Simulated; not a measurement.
**PtSe2: response to strain**

Base system: PtSe2 in the CdI2 type structure (space group P-3m1, No. 164; a = 3.7385 Å, c = 4.6350 Å; layered; relaxed with 0.1 eV smearing). Axes: x lies along a and z along c of the hexagonal cell.

Strains are applied to the cell and any free atomic positions relax.

Calculations: unnamed code, PBEsol-D3(BJ), PAW, cutoff 420 eV, spin-orbit coupling left out.

Candidates:
(a) uniaxial strain ε_zz = +3.00 %
(b) uniaxial strain ε_zz = −1.50 %
(c) uniaxial strain ε_zz = −1.00 %

Notes on the quantities. energy relative to the base: free energy F.

Q: Order them by energy relative to the base, highest first.

A: (a) uniaxial strain ε_zz = +3.00 % (+4.3 meV/atom), (b) uniaxial strain ε_zz = −1.50 % (+1.3 meV/atom), (c) uniaxial strain ε_zz = −1.00 % (+0.6 meV/atom)

Whether these cells are dynamically stable was not tested. All final runs are without spin polarisation.
